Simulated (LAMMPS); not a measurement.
LAMMPS 22 Jul 2025, classical MD, Tersoff (SiO.tersoff): SiO2, 41472 atoms.

```text
units metal
atom_style atomic
read_data unit.data
replicate 12 12 12
pair_style tersoff
pair_coeff * * SiO.tersoff Si O
velocity all create 3000 4928 dist gaussian loop geom
fix 1 all nve
fix 2 all langevin 1500 1500 0.04 9876 zero yes
timestep 0.001
thermo 100
run 300
reset_timestep 0
write_restart start.rst
```

```text
read_restart start.rst
pair_style tersoff
pair_coeff * * SiO.tersoff Si O
neighbor 2.0 bin
neigh_modify every 1 delay 0 check yes
fix 1 all nve
timestep 0.001
thermo_style custom step temp pe etotal press
thermo_modify format float %.10g
thermo 100
group probe id 1:48
dump probe probe custom 1000000 forces.txt id fx fy fz
dump_modify probe sort id format float %.8g
run 600
```

```bash
# ahead of the timed run: OMP_NUM_THREADS=1 mpirun -np 48 lmp -in in.warm -log none -nocite
OMP_NUM_THREADS=32 mpirun -np 1 lmp -sf omp -pk omp 32 -in in.lmp -log log.lammps -nocite
```

It runs on a single node (Arm Neoverse V2, 96 cores on 1 socket, no SMT, 1 L3 cache group).

On 1 rank × 32 threads this takes 1.2 s. Times are wall-clock medians of two to five runs, from launch to exit, with nothing else on the machine. Unless noted, each process is bound to its own block of adjacent cores. Build: PyPI wheel: MPICH, OPENMP and OPT packages. Other compilers and libraries give other times. Scratch files lie in a memory file system. A preparatory run goes ahead and isn't timed.

Problem. What should be changed to get the same answer (within 1.0 meV/atom in energy, 10 meV/Å in forces on 48 atoms, 0.20 meV an atom in drift of the total energy) sooner? Keep to 32 cores.

Solution. One answer among several that fit: going from 1 rank × 32 threads to 16 ranks × 2 threads, one of the fastest of the measured ones that keep the result.

```diff
-OMP_NUM_THREADS=32 mpirun -np 1 lmp -sf omp -pk omp 32 -in in.lmp -log log.lammps -nocite
+OMP_NUM_THREADS=2 mpirun -np 16 lmp -sf omp -pk omp 2 -in in.lmp -log log.lammps -nocite
```

Time: 1.2 s to 0.91 s (1.3× as fast). The largest move is in pair forces (Pair): 0.81 s to 0.68 s. What the program resolved moves too: grid of ranks from 1 by 1 by 1 to 2 by 2 by 4. These two results differ by: energy equal as printed, forces on 48 atoms equal as printed, drift of the total energy equal as printed. Others tried: 8 ranks × 4 threads, suffix = omp (0.92 s); 32 ranks, suffix = omp (0.93 s); 32 ranks (0.94 s); 4 ranks × 8 threads, suffix = omp (0.98 s). Repeats scatter by up to 5 %.
